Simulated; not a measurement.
The parent structure is a 16-atom supercell of Si in the diamond structure (space group Fd-3m, No. 227; a = 5.4443 Å) at its relaxed geometry.

Method: r2SCAN (PAW, no spin-orbit coupling).

Before the change:

| Item | Value |
|---|---|
| Pressure | 0.0 GPa |

Perturbation: a neutral H interstitial (started 2.22 Å from the nearest host atom), atoms relaxed at fixed cell, starting from a slightly rattled geometry.

Q: How does this affect the final site of the added atom and pressure?

A: The final site of the added atom amounts to 1 Si at 1.74 Å; the pressure goes from zero to 0.4 GPa.

Other magnetic orders, which the real material may have, were not ruled out. The cell is small, so the values are those of an ordered compound at a high defect concentration; dilute-limit values will differ. The mesh was chosen for an insulator and is coarse for the gapless case. Seeded moments were not kept for H interstitial (started 2.22 Å from the nearest host atom). The defect cell is spin-polarised and ends with 0.0 μB.
